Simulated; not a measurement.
One structure in several materials: (11-20) film, 3 layers, bare. Model cells with vacuum, each cut from its own PBE crystal and relaxed in the symmetry of the start; in-plane lattice held, smallest surface cell. Spin was allowed only where a name says so.

Candidates: InN (wurtzite); GaAs (wurtzite, the less common polytype); ZnSe (wurtzite, the less common polytype); InAs (wurtzite, the less common polytype). No spin-orbit coupling.

Problem. Rank these by gap (lowest first), as PBE gives it.

Solution. InN (wurtzite) (0.38 eV), GaAs (wurtzite, the less common polytype) (0.98 eV), InAs (wurtzite, the less common polytype) (1.1 eV), ZnSe (wurtzite, the less common polytype) (2.2 eV)
